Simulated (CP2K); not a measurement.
A user runs CP2K on InTe (Fm-3m, 2 atoms in the cell) and asks whether the run is sound. The aim is a self-consistent single point with DFT LDA (Pade form), GPW, DZVP-MOLOPT-SR-GTH basis, GTH-PADE potentials (GTH_POTENTIALS).

Cell that was meant: a = 4.3558 Å, b = 4.3558 Å, c = 4.3558 Å, α = 60.00°, β = 60.00°, γ = 60.00°.

Part of the input:

```
      EPS_DEFAULT 1E-10
    &END QS
    &MGRID
      CUTOFF [eV] 500
      REL_CUTOFF 60
      NGRIDS 5
    &END MGRID
```

Output (repeated stretches shortened):

```
 GLOBAL| Method name                                                        CP2K
   [... lines left out ...]
                           19                19.000                        1.000

 Number of electrons:                                                         19
 Number of occupied orbitals:                                                 10
 Number of molecular orbitals:                                                14

 Number of orbital functions:                                                 38
 Number of independent orbital functions:                                     38
 SCF WAVEFUNCTION OPTIMIZATION

  Step     Update method      Time    Convergence         Total energy    Change
     1 NoMix/Diag. 0.30E+00      -     0.51326778       -64.9725254416 -6.50E+01
     2 Broy./Diag. 0.30E+00      -     0.05424802       -65.0132615154 -4.07E-02
     3 Broy./Diag. 0.30E+00      -     0.06187020       -64.9207682130  9.25E-02
     4 Broy./Diag. 0.30E+00      -     0.00577635       -64.8721796338  4.86E-02
     5 Broy./Diag. 0.30E+00      -     0.00021000       -64.8691267992  3.05E-03
     6 Broy./Diag. 0.30E+00      -     0.00032225       -64.8691086999  1.81E-05
     7 Broy./Diag. 0.30E+00      -     0.00001138       -64.8694438200 -3.35E-04
     8 Broy./Diag. 0.30E+00      -     0.00000776       -64.8693470587  9.68E-05
     9 Broy./Diag. 0.30E+00      -     0.00000087       -64.8693066034  4.05E-05
  *** SCF run converged in     9 steps ***

  Overlap energy of the core charge distribution:               0.00000000000792
  Self energy of the core charge distribution:               -107.61256773641414
  Core Hamiltonian energy:                                     31.53551563853979
  Hartree energy:                                              20.33744781827611
  Exchange-correlation energy:                                 -9.12967645088148
  Smearing free energy correction:                             -0.00002587325919
  Fermi energy:                                                 0.21188257250848

  Total energy:                                               -64.86930660341687

                     Mulliken Population Analysis

   [... lines left out ...]
 STRESS|                        x                   y                   z
 STRESS|      x        6.11836969015E+05   8.26098759026E+03   5.84140448912E+03
 STRESS|      y        8.26098759026E+03   6.02297769437E+05   3.37264720092E+03
 STRESS|      z        5.84140448912E+03   3.37264720092E+03   5.99913389019E+05
 STRESS| 1/3 Trace                                             6.04682709157E+05
```

Can these results be used? Check the input.

The run is not sound. The fault is an energy in the wrong unit. The tag [eV] sets the grid cutoff to 500 eV where 500 Ry was meant (1 Ry is 13.6 eV), so the density grid is far too coarse. To fix it, drop the tag: CP2K reads a bare CUTOFF in Ry. The run converged in 9 iterations without an error; against the sound input the free energy goes down by 3.24 eV/atom and the pressure goes from -0.83 to 60.47 GPa.

An input that runs soundly differs in these lines (not the only fix; some lines may just follow from the change or write a value another way):
```diff
-      CUTOFF [eV] 500
+      CUTOFF 500
```

With that input, the run converged in 9 iterations: free energy E − TS -1758.6966 eV; Fermi level (on the code's own zero) 5.74 eV; pressure -0.83 GPa (DFT LDA (Pade form), GPW, DZVP-MOLOPT-SR-GTH basis, GTH-PADE potentials (GTH_POTENTIALS)).

On the sound input: the starting cell comes from a database of published, mostly measured structures (it also holds non-ambient and calculated ones), without a prior relaxation at this level. Values carry the incompleteness of an atom-centred basis.
